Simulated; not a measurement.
The parent structure is SiS$_{2}$ (space group Ibam, No. 72; made of chains).

```
SiS2
1.0
   -3.00927     4.69776     2.77242
    3.00927    -4.69776     2.77242
    3.00927     4.69776    -2.77242
S Si
4 2
Direct
  0.87944   0.80541   0.68485
  0.37944   0.69459   0.07403
  0.62056   0.30541   0.92597
  0.12056   0.19459   0.31515
  0.75000   0.75000   0.00000
  0.25000   0.25000   0.00000
```

Levels (PAW): PBEsol (420 eV, spin-orbit coupling left out); r2SCAN (500 eV, no spin-orbit coupling).

Its gap is 2.80 eV with PBEsol and 3.28 eV with r2SCAN.

The change: full substitution S → P, then cell and atoms are relaxed.

With PBEsol the gap becomes 0.28 eV.

**Question.** If the r2SCAN correction stayed the same, what would the r2SCAN gap be, and what does the r2SCAN run give?

**Answer.** A rigid correction of +0.48 eV gives 0.76 eV. The r2SCAN run gives 0.62 eV, so the correction itself changes by -0.14 eV.

Single points use the geometry relaxed with PBEsol. No phonon test of stability was made. As relaxed here, SiP2 is a hypothetical phase, not in the database extracts checked. SiP2 changed shape or symmetry markedly on relaxing and may have left the parent's structure type. No dispersion term is included in the PBEsol runs. A zero or small gap of SiP2 can be the functional's error rather than a property of the material.
